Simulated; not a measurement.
Consider InSb in the rock salt structure (space group Fm-3m, No. 225; a = 6.088 Å). Axes: x, y, z lie along the cube axes.

All numbers come from r2SCAN (plane waves to 500 eV, PAW, scalar-relativistic without spin-orbit coupling).

One change was made to it. Results:

The space group goes from Fm-3m (No. 225) to Immm (No. 71); the energy hardly moves; the pressure stays 0.0 GPa; the shortest interatomic distance remains 5.752 bohr.

Problem. Name the change that was made.
(A) uniaxial strain ε_yy = +0.20 %
(B) biaxial strain −4.25 %, plane normal [001]
(C) isotropic strain +4.96 %
(D) strain (xx, yy, zz, yz, xz, xy) = (+1.78, +1.29, +0.81, −1.61, +0.84, +0.51) %
(E) shear ε_xy = −0.80 %

Solution. E, shear ε_xy = −0.80 %. For comparison, the space group in the other runs: uniaxial strain ε_yy = +0.20 % gives I4/mmm (No. 139); biaxial strain −4.25 %, plane normal [001] gives I4/mmm (No. 139); isotropic strain +4.96 % gives Fm-3m (No. 225); strain (xx, yy, zz, yz, xz, xy) = (+1.78, +1.29, +0.81, −1.61, +0.84, +0.51) % gives P-1 (No. 2).

Relaxations can't break the symmetry they start with, and stability was not tested. At zero pressure real InSb has the zinc blende structure; the rock salt cell here is a hypothetical one.

The program is a code for electronic structure.
